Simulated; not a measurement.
Step 2 of the relaxation of Mn on the Ga site in beta Ga2O3, charge +1: positions (Å) and forces (eV/Å). Computed with PBE, PAW (plane waves to 420 eV). 2×2×2 shifted k-points, spin-polarised from a moment of 3 μB. The relaxation began from the geometry relaxed at the charge before, with small random moves. Other starts of this defect can end lower.

```
120
Lattice="12.4550 0.0000 0.0019 0.0000 9.2503 0.0000 -2.7845 0.0000 11.4200" Properties=species:S:1:pos:R:3:forces:R:3 pbc="T T T"
Mn     0.1156    -0.0120     4.5698   -0.2697    0.3679    0.0015
Ga     1.5490     1.5504     1.7890   -0.2207    0.4751   -0.5989
Ga     3.3268     0.0030     3.9117    0.7317   -0.0384   -0.0315
Ga     4.8182     1.5398     1.1752    0.1833    0.0441   -0.0345
Ga     6.2618     1.5477     4.5431    0.0237   -0.0300    0.0491
Ga     7.7592     0.0027     1.8091   -0.0868   -0.0165   -0.0792
Ga     9.5743     1.5315     3.8992   -0.7474    0.1789   -0.0123
Ga    11.0302    -0.0090     1.1761    0.2589    0.1839   -0.3976
O     -0.9236     1.5518     4.2514    0.7154   -1.1323    0.1845
O      1.8941     0.0023     0.5997    0.0170    0.0871    0.4110
O      1.3275     0.0005     3.1289   -0.9605    0.0220    1.6412
O      3.4472     1.5276     2.5015   -0.0602   -0.0768    0.0079
O      2.9061     1.5130     5.0817   -0.1948    0.0679   -0.2789
O      5.8098    -0.0023     1.4747    0.0244    0.0356    0.0223
O      5.2641     0.0038     4.2536   -0.2195   -0.0640   -0.0286
O      8.1154     1.5355     0.6349    0.0006    0.0355    0.0094
O      7.6156     1.5356     3.2218    0.1342    0.0045    0.0928
O      9.7164     0.0116     2.5060   -0.1162   -0.1348    0.2496
O      9.2360    -0.0049     5.0877    0.0359    0.0339   -0.2905
O     12.0347     1.5511     1.4574    0.2829   -0.3270    0.1645
Ga    -1.3997    -0.0014    10.2439   -0.2096   -0.0139   -0.1600
Ga     0.1062     1.5759     7.5608    0.0700    0.6467    0.4666
Ga     1.9027     0.0012     9.6282    0.2435    0.0087    0.1075
Ga     3.4136     1.5397     6.8641    0.2279    0.0202    0.3489
Ga     4.8510     1.5411    10.2551   -0.0264   -0.0144    0.0269
Ga     6.3695     0.0018     7.5036   -0.0409    0.0204    0.0440
Ga     8.1230     1.5429     9.6236   -0.0677    0.0226    0.0120
Ga     9.6557     0.0062     6.8771   -0.1798   -0.0901    0.5236
O     -2.3870     1.5449     9.9486    0.0646   -0.0524    0.0256
O      0.3316     0.0053     6.3731    0.1460   -0.0470   -2.0535
O     -0.0225     0.0066     8.9385   -0.0633   -0.0445   -0.2504
O      2.0541     1.5282     8.1882   -0.1800   -0.0780   -0.0819
O      1.5603     1.5427    10.8009   -0.0600   -0.0314   -0.0736
O      4.4241     0.0026     7.1583   -0.0787   -0.0257   -0.0334
O      3.8499    -0.0015     9.9570   -0.0801    0.0753   -0.0244
O      6.7326     1.5452     6.3395    0.0056   -0.0030   -0.0447
O      6.2057     1.5406     8.9329    0.0283    0.0055   -0.0321
O      8.2846     0.0023     8.2041    0.2351   -0.0045   -0.1873
O      7.7825    -0.0033    10.7938    0.0267    0.0132    0.1747
O     10.6385     1.5635     7.1855    0.2616   -0.4602    0.0046
Ga     0.0367     3.1112     4.5310    0.4245    0.2893    0.5529
Ga     1.5377     4.6281     1.8065    0.0149    0.0494   -0.2180
Ga     3.3021     3.0907     3.9165    0.0945    0.0802    0.0918
Ga     4.8263     4.6239     1.1780    0.0555    0.0647   -0.0776
Ga     6.2299     4.6303     4.5410   -0.0076   -0.0714    0.0451
Ga     7.7672     3.0825     1.8082   -0.0840   -0.0406   -0.1235
Ga     9.5315     4.6230     3.9198   -0.1229   -0.0797    0.0005
Ga    11.0493     3.0860     1.1643   -0.1169    0.1191   -0.1388
O     -0.9789     4.6239     4.2529   -0.0195    0.1647   -0.0163
O      1.8901     3.0846     0.6282   -0.0002   -0.0248    0.0539
O      1.3864     3.0947     3.2139   -0.0385   -0.1560    0.1169
O      3.4668     4.6301     2.4959   -0.0928   -0.0530    0.0568
O      2.9410     4.6307     5.0948   -0.0417   -0.0465   -0.1657
O      5.8177     3.0829     1.4800   -0.0311   -0.1159    0.0071
O      5.2400     3.0750     4.2529   -0.1063    0.0473   -0.0170
O      8.1160     4.6252     0.6378    0.0099    0.0462    0.1029
O      7.6041     4.6275     3.2308    0.0824    0.0078    0.0727
O      9.6968     3.0795     2.4957    0.0723   -0.0374    0.1257
O      9.2017     3.0730     5.0902    0.0999   -0.1271   -0.2102
O     12.0459     4.6228     1.4741    0.0627    0.0234    0.0302
Ga    -1.3931     3.0854    10.2589   -0.0142    0.0769   -0.0179
Ga     0.1442     4.6310     7.5039   -0.0343   -0.1300    0.2792
Ga     1.9109     3.0861     9.6353    0.0749    0.0716    0.0649
Ga     3.4188     4.6228     6.8870    0.1248    0.0532    0.1186
Ga     4.8515     4.6282    10.2632   -0.0732   -0.0662   -0.0562
Ga     6.3634     3.0868     7.5079   -0.0509   -0.0379    0.0108
Ga     8.1182     4.6259     9.6231    0.0097   -0.0436    0.0126
Ga     9.6465     3.0833     6.8922   -0.1984    0.3950    0.0267
O     -2.3921     4.6241     9.9591    0.0420   -0.0274    0.0201
O      0.5010     3.0810     6.3605   -0.1241   -0.1068   -0.5344
O     -0.0203     3.0856     8.9485   -0.0036   -0.0487   -0.0239
O      2.0688     4.6250     8.2127   -0.1134    0.0131   -0.0572
O      1.5611     4.6231    10.8031   -0.0092    0.0139    0.0440
O      4.4146     3.0769     7.1612   -0.0136   -0.0325   -0.0203
O      3.8514     3.0814     9.9605   -0.0070    0.0381    0.0032
O      6.7105     4.6274     6.3365    0.0254    0.0184   -0.0592
O      6.1973     4.6223     8.9302    0.0371    0.0263   -0.0071
O      8.2848     3.0893     8.2012    0.0070   -0.0205   -0.0101
O      7.7717     3.0843    10.7959    0.0172   -0.0095   -0.0007
O     10.6546     4.6238     7.1837    0.0239   -0.0444   -0.0209
Ga     0.0198     6.1664     4.5335    0.6711   -1.0183    0.3970
Ga     1.5261     7.7305     1.7766    0.2060   -0.8740   -0.5228
Ga     3.2921     6.1707     3.9131    0.1009   -0.0777    0.0298
Ga     4.8211     7.7056     1.1755    0.0784    0.0158   -0.1132
Ga     6.2586     7.7034     4.5427   -0.0058    0.0983    0.0160
Ga     7.7674     6.1775     1.8110   -0.0854   -0.0492   -0.1335
Ga     9.5720     7.7009     3.9323   -0.8693    0.0301   -0.2694
Ga    11.0451     6.1573     1.1667   -0.0102   -0.0591   -0.0981
O     -0.9319     7.6942     4.2606    0.4778    1.3142    0.0995
O      1.8919     6.1583     0.6250   -0.0470    0.1905    0.1884
O      1.3835     6.1501     3.2240   -0.1456    0.2305    0.0439
O      3.4466     7.7142     2.4845   -0.1836    0.1705    0.1629
O      2.8924     7.7439     5.0689   -0.0781   -0.0493    0.1476
O      5.8204     6.1716     1.4747    0.0041   -0.0472    0.0224
O      5.2356     6.1772     4.2564   -0.1294    0.0275   -0.0427
O      8.1230     7.7153     0.6361   -0.0076    0.0084   -0.0095
O      7.6171     7.7144     3.2241    0.1466   -0.0013    0.1140
O      9.6981     6.1716     2.5032    0.1166    0.0753    0.0839
O      9.2064     6.1709     5.0921    0.0774    0.0634   -0.0302
O     12.0482     7.7000     1.4626   -0.0568    0.1010    0.1163
Ga    -1.3923     6.1606    10.2620    0.0024   -0.0529   -0.0805
Ga     0.1186     7.6854     7.5294   -0.0350   -0.7536    0.7375
Ga     1.9070     6.1659     9.6370    0.0584   -0.1031    0.0765
Ga     3.4224     7.7103     6.8759    0.1212    0.0488    0.0012
Ga     4.8471     7.7142    10.2559    0.0557   -0.0839    0.0386
Ga     6.3634     6.1722     7.5082   -0.0278   -0.0415    0.0199
Ga     8.1233     7.7078     9.6286   -0.0809   -0.0396   -0.0382
Ga     9.6505     6.1595     6.9003   -0.1947   -0.2153    0.0391
O     -2.3910     7.7013     9.9557    0.1278    0.0707    0.0364
O      0.4935     6.1576     6.3540   -0.0763    0.3439   -0.4720
O     -0.0188     6.1542     8.9523    0.0086    0.1531   -0.1441
O      2.0542     7.7229     8.1909   -0.2092    0.0609   -0.1777
O      1.5608     7.7095    10.7980   -0.0540    0.0296   -0.0487
O      4.4182     6.1748     7.1618   -0.0686   -0.0407   -0.0299
O      3.8522     6.1685     9.9589   -0.0400    0.0460   -0.0022
O      6.7288     7.7089     6.3387    0.0262    0.0096   -0.0519
O      6.2078     7.7083     8.9317   -0.0204    0.0050    0.0111
O      8.2813     6.1600     8.2028    0.0468    0.0299   -0.0134
O      7.7713     6.1619    10.7987    0.0142    0.0517    0.0230
O     10.6364     7.6922     7.1978    0.2558    0.3873   -0.0651
```

The cell's energy here lies 0.58 eV above the relaxed end, reached after 16 steps.
